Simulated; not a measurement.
The parent structure is InP in the zinc blende structure (space group F-43m, No. 216; a = 5.960 Å).

The other end (x = 1) is InAs in the zinc blende structure (space group F-43m, No. 216): 29.59 Å³/atom, gap zero.

The values are results of PBE (plane waves to 420 eV, PAW, no spin-orbit coupling), not measurements.

Base values:

```
Property           Result
---------------  --------
Volume per atom  26.46 Å³
Band gap          0.44 eV
```

Now apply this change: a fraction x = 0.25 of the P sites is given to As, ordered in a cell of 8 atoms (starting symmetry P-4m2) and fully relaxed.

Starting cell:

```yaml
crystal:
  lattice:
    - [0.00000, -3.00892, -3.00892]
    - [0.00000, -3.00892, 3.00892]
    - [-12.03569, 0.00000, 0.00000]
  atoms:
    - { symbol: P, position: [0.50000, 0.00000, 0.62500] }
    - { symbol: P, position: [0.00000, 0.50000, 0.37500] }
    - { symbol: As, position: [0.50000, 0.00000, 0.12500] }
    - { symbol: P, position: [0.00000, 0.50000, 0.87500] }
    - { symbol: In, position: [0.00000, 0.00000, 0.00000] }
    - { symbol: In, position: [0.50000, 0.50000, 0.75000] }
    - { symbol: In, position: [0.00000, 0.00000, 0.50000] }
    - { symbol: In, position: [0.50000, 0.50000, 0.25000] }
```

Problem. What does the calculation give for the volume per atom, band gap and mean first-shell distances after the change?

Solution. The volume per atom grows by 0.75 Å³ (26.46 Å³ → 27.21 Å³); the band gap decreases by 0.28 eV (0.44 eV → 0.16 eV); the mean first-shell distances comes out as P–In 2.589 Å (end compound 2.581 Å), As–In 2.652 Å (end compound 2.679 Å).

Each cell is one ordered arrangement of few atoms, which overstates ordering effects compared with a random alloy. Whether these cells are dynamically stable was not tested. All final runs are without spin polarisation. A zero or small gap of In4AsP3 and InAs can be the functional's error rather than a property of the material.

The program is an electronic-structure code.
